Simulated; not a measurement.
Effect of uniaxial strain ε_zz = −3.00 % on Si

Take Si in the diamond structure (space group Fd-3m, No. 227; a = 5.470 Å) as the base. Axes: x, y, z lie along the cube axes.

Perturbation: the cell is compressed by 3.00 % along z with no lateral relaxation, atoms relaxed at fixed cell.

Level of theory: PBE, PAW, cutoff 420 eV, no SOC. k-mesh 10×10×10 (Γ-centred); smearing 0.05 eV (Fermi–Dirac).

The space group becomes I4_1/amd (No. 141) (base: Fd-3m (No. 227)) and the energy grows by 8.9 meV/atom. The pressure (mean of the normal stresses, compression positive) goes from zero to 2.85 GPa and the band gap drops by 0.37 eV to 0.24 eV. The gap character amounts to indirect, Γ → Γ–M (87 % along) and the smallest direct gap falls by 0.20 eV to 2.35 eV. The electron mass goes from 0.94 mₑ along k, 0.20 mₑ across (off the special points) to 0.91 mₑ along k, 0.20 mₑ across (off the special points) and the hole mass comes out as 0.17 mₑ along z, 0.24 mₑ across (at Γ). The valence-band top at Γ (three highest levels, from the VBM) changes from 0.00, 0.00, 0.00 eV to 0.00, -0.21, -0.21 eV and the stress (xx, yy, zz, yz, xz, xy; compression positive) is (1.93, 1.93, 4.69, 0.00, 0.00, 0.00) GPa.

Masses are band curvatures over ±0.01 Å⁻¹ around the edge. Along k means along the line from Γ to the band edge. Stability against distortions was not tested. The zero or small gap of Si under uniaxial strain ε_zz = −3.00 % can change with the level of theory. Labels are those of the standard path for the cell's own space group.
